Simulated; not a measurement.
Defect migration in CaCl2 (P4_2/mnm): Cl vacancy, charge state +1. Method: PBE, PAW (plane waves to 420 eV).

The host is the high-temperature rutile-type phase, with its tetragonal lattice held fixed; at room temperature CaCl2 is orthorhombic (Pnnm). 72-site cell at the relaxed PBE lattice, the Γ point alone, smearing 0.01 eV, spin-restricted, no finite-size correction. Static, classical nuclei. The charge state is imposed; whether it is stable for some Fermi level was not computed. Forms of the defect that were not tried may lie lower.

Barriers: single points on a 2×2×2 k-point mesh shifted by half a step at the bands' geometries.

A. one Cl atom jumps into the vacancy from a nearby Cl site; the atom moves 3.29 Å along (0.36, 0.36, 0.00) of the unit cell; the moving atom starts with neighbours 2 Ca at 2.71, Ca at 2.88 Å and ends with 2 Ca at 2.71, Ca at 2.88 Å; saddle order first order.
B. one Cl atom jumps into the vacancy from a nearby Cl site; the atom moves 4.06 Å along (0.00, 0.00, -0.97) of the unit cell; the moving atom starts with neighbours Ca at 2.71, Ca at 2.73, Ca at 2.80 Å and ends with Ca at 2.71, Ca at 2.73, Ca at 2.80 Å; saddle order inconclusive, on a symmetry element.
C. one Cl atom jumps into the vacancy from a nearby Cl site; the atom moves 3.67 Å along (-0.09, 0.47, -0.47) of the unit cell; the moving atom starts with neighbours Ca at 2.74, Ca at 2.79, Ca at 2.82 Å and ends with Ca at 2.72, Ca at 2.79, Ca at 2.81; Cl at 3.52 Å; saddle order first order.

A band can be held on a symmetry element, so unchecked saddle points there may be too high.

Question: Put the candidates in order of forward barrier, lowest first, for PBE, PAW.

Answer: C (0.45 eV), A (0.55 eV), B (0.74 eV)
